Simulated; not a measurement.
Start of a relaxation of (Al,In)As alloy cell Al17In10As27 (zinc blende start), prepared with a machine-learned potential:

```yaml
crystal:
  lattice:
    - [0.00011, 8.85224, 8.85246]
    - [8.85231, 0.00028, 8.85229]
    - [8.85244, 8.85221, 0.00014]
  atoms:
    - { symbol: Al, position: [0.00068, 0.00388, 0.99634] }
    - { symbol: Al, position: [0.00119, 0.99672, 0.33439] }
    - { symbol: Al, position: [0.00446, 0.00066, 0.66531] }
    - { symbol: In, position: [0.00546, 0.32827, 0.99939] }
    - { symbol: Al, position: [0.00833, 0.32927, 0.33681] }
    - { symbol: Al, position: [0.00107, 0.33085, 0.66376] }
    - { symbol: In, position: [0.00967, 0.66547, 0.99409] }
    - { symbol: Al, position: [0.00142, 0.66370, 0.33877] }
    - { symbol: Al, position: [0.00045, 0.67103, 0.66150] }
    - { symbol: Al, position: [0.33024, 0.00166, 0.99783] }
    - { symbol: In, position: [0.33018, 0.00258, 0.33600] }
    - { symbol: Al, position: [0.33096, 0.00068, 0.66724] }
    - { symbol: Al, position: [0.33473, 0.33365, 0.00115] }
    - { symbol: Al, position: [0.32905, 0.33276, 0.33375] }
    - { symbol: In, position: [0.33333, 0.33077, 0.66742] }
    - { symbol: In, position: [0.33451, 0.66531, 0.99853] }
    - { symbol: Al, position: [0.32537, 0.66917, 0.33595] }
    - { symbol: Al, position: [0.33072, 0.67061, 0.66798] }
    - { symbol: In, position: [0.66513, 0.00936, 0.99802] }
    - { symbol: Al, position: [0.66686, 0.99992, 0.33454] }
    - { symbol: Al, position: [0.66556, 0.99858, 0.66463] }
    - { symbol: Al, position: [0.66471, 0.33079, 0.99700] }
    - { symbol: In, position: [0.66508, 0.32695, 0.33711] }
    - { symbol: In, position: [0.66712, 0.33281, 0.67145] }
    - { symbol: In, position: [0.66370, 0.66913, 0.99214] }
    - { symbol: In, position: [0.66364, 0.66881, 0.34209] }
    - { symbol: Al, position: [0.66714, 0.66755, 0.66602] }
    - { symbol: As, position: [0.08711, 0.06743, 0.08990] }
    - { symbol: As, position: [0.06903, 0.08638, 0.42182] }
    - { symbol: As, position: [0.08424, 0.08378, 0.74906] }
    - { symbol: As, position: [0.09358, 0.40576, 0.09384] }
    - { symbol: As, position: [0.08332, 0.41770, 0.41805] }
    - { symbol: As, position: [0.07307, 0.42682, 0.73916] }
    - { symbol: As, position: [0.07397, 0.76018, 0.09430] }
    - { symbol: As, position: [0.08123, 0.75093, 0.41683] }
    - { symbol: As, position: [0.08756, 0.75615, 0.73340] }
    - { symbol: As, position: [0.40525, 0.09263, 0.07532] }
    - { symbol: As, position: [0.42110, 0.08792, 0.42227] }
    - { symbol: As, position: [0.42151, 0.06854, 0.75352] }
    - { symbol: As, position: [0.42078, 0.40328, 0.08963] }
    - { symbol: As, position: [0.40526, 0.42599, 0.40732] }
    - { symbol: As, position: [0.40638, 0.42699, 0.75906] }
    - { symbol: As, position: [0.40473, 0.76005, 0.09319] }
    - { symbol: As, position: [0.40423, 0.74221, 0.42694] }
    - { symbol: As, position: [0.42187, 0.75577, 0.73581] }
    - { symbol: As, position: [0.75583, 0.08765, 0.08958] }
    - { symbol: As, position: [0.75675, 0.06671, 0.42134] }
    - { symbol: As, position: [0.76106, 0.07285, 0.73862] }
    - { symbol: As, position: [0.74573, 0.40987, 0.07771] }
    - { symbol: As, position: [0.76661, 0.41002, 0.41227] }
    - { symbol: As, position: [0.75604, 0.42225, 0.75397] }
    - { symbol: As, position: [0.75056, 0.75050, 0.08296] }
    - { symbol: As, position: [0.75626, 0.75571, 0.42253] }
    - { symbol: As, position: [0.75620, 0.75501, 0.73240] }
```

Method: PBE (plane waves to 420 eV, PAW). Scalar-relativistic, without spin–orbit coupling. Its k-point mesh 2×2×2 shifted by 0.5, 0.5, 0.5, Fermi–Dirac width 0.01 eV.

Held fixed: nothing of the cell; free forces relaxed under 0.03 eV/Å.

Task: What does it relax into, and how much energy is released?

Result: The energy falls by 0.189 eV, and the end has space group P1.

```yaml
crystal:
  lattice:
    - [-0.01360, 8.83300, 8.82840]
    - [8.83142, -0.01249, 8.82729]
    - [8.83121, 8.83168, -0.01228]
  atoms:
    - { symbol: Al, position: [0.00010, 0.00204, 0.99982] }
    - { symbol: Al, position: [0.00015, 0.99632, 0.33497] }
    - { symbol: Al, position: [0.00179, 0.00002, 0.66431] }
    - { symbol: In, position: [0.00266, 0.32954, 0.00010] }
    - { symbol: Al, position: [0.00480, 0.33071, 0.33596] }
    - { symbol: Al, position: [0.99966, 0.33329, 0.66504] }
    - { symbol: In, position: [0.00523, 0.66626, 0.99710] }
    - { symbol: Al, position: [0.99980, 0.66659, 0.33698] }
    - { symbol: Al, position: [0.00010, 0.67060, 0.66027] }
    - { symbol: Al, position: [0.33106, 0.00007, 0.99953] }
    - { symbol: In, position: [0.32996, 0.00181, 0.33511] }
    - { symbol: Al, position: [0.33371, 0.99967, 0.66636] }
    - { symbol: Al, position: [0.33334, 0.33318, 0.00207] }
    - { symbol: Al, position: [0.33163, 0.33278, 0.33341] }
    - { symbol: In, position: [0.33166, 0.33282, 0.66691] }
    - { symbol: In, position: [0.33390, 0.66600, 0.99962] }
    - { symbol: Al, position: [0.32659, 0.66868, 0.33545] }
    - { symbol: Al, position: [0.33069, 0.66882, 0.66665] }
    - { symbol: In, position: [0.66645, 0.00535, 0.99766] }
    - { symbol: Al, position: [0.66870, 0.00053, 0.33531] }
    - { symbol: Al, position: [0.66839, 0.99537, 0.66467] }
    - { symbol: Al, position: [0.66659, 0.33071, 0.99987] }
    - { symbol: In, position: [0.66605, 0.32975, 0.33425] }
    - { symbol: In, position: [0.66811, 0.33280, 0.66972] }
    - { symbol: In, position: [0.66416, 0.66926, 0.99542] }
    - { symbol: In, position: [0.66576, 0.66714, 0.33825] }
    - { symbol: Al, position: [0.66832, 0.66861, 0.66427] }
    - { symbol: As, position: [0.08748, 0.07010, 0.08836] }
    - { symbol: As, position: [0.07029, 0.08726, 0.42072] }
    - { symbol: As, position: [0.08344, 0.08330, 0.74980] }
    - { symbol: As, position: [0.09225, 0.40766, 0.09292] }
    - { symbol: As, position: [0.08363, 0.41692, 0.41713] }
    - { symbol: As, position: [0.07381, 0.42633, 0.74126] }
    - { symbol: As, position: [0.07466, 0.75896, 0.09272] }
    - { symbol: As, position: [0.08256, 0.75066, 0.41629] }
    - { symbol: As, position: [0.08704, 0.75479, 0.73632] }
    - { symbol: As, position: [0.40773, 0.09188, 0.07442] }
    - { symbol: As, position: [0.42171, 0.08758, 0.42090] }
    - { symbol: As, position: [0.42137, 0.06992, 0.75413] }
    - { symbol: As, position: [0.42134, 0.40320, 0.08785] }
    - { symbol: As, position: [0.40741, 0.42580, 0.40761] }
    - { symbol: As, position: [0.40754, 0.42565, 0.75918] }
    - { symbol: As, position: [0.40718, 0.75906, 0.09288] }
    - { symbol: As, position: [0.40744, 0.74120, 0.42532] }
    - { symbol: As, position: [0.42126, 0.75407, 0.73663] }
    - { symbol: As, position: [0.75487, 0.08744, 0.08838] }
    - { symbol: As, position: [0.75520, 0.07049, 0.42114] }
    - { symbol: As, position: [0.75877, 0.07394, 0.74036] }
    - { symbol: As, position: [0.74558, 0.41270, 0.07851] }
    - { symbol: As, position: [0.76393, 0.41168, 0.41261] }
    - { symbol: As, position: [0.75421, 0.42169, 0.75472] }
    - { symbol: As, position: [0.75015, 0.75041, 0.08341] }
    - { symbol: As, position: [0.75470, 0.75516, 0.42089] }
    - { symbol: As, position: [0.75511, 0.75346, 0.73642] }
```
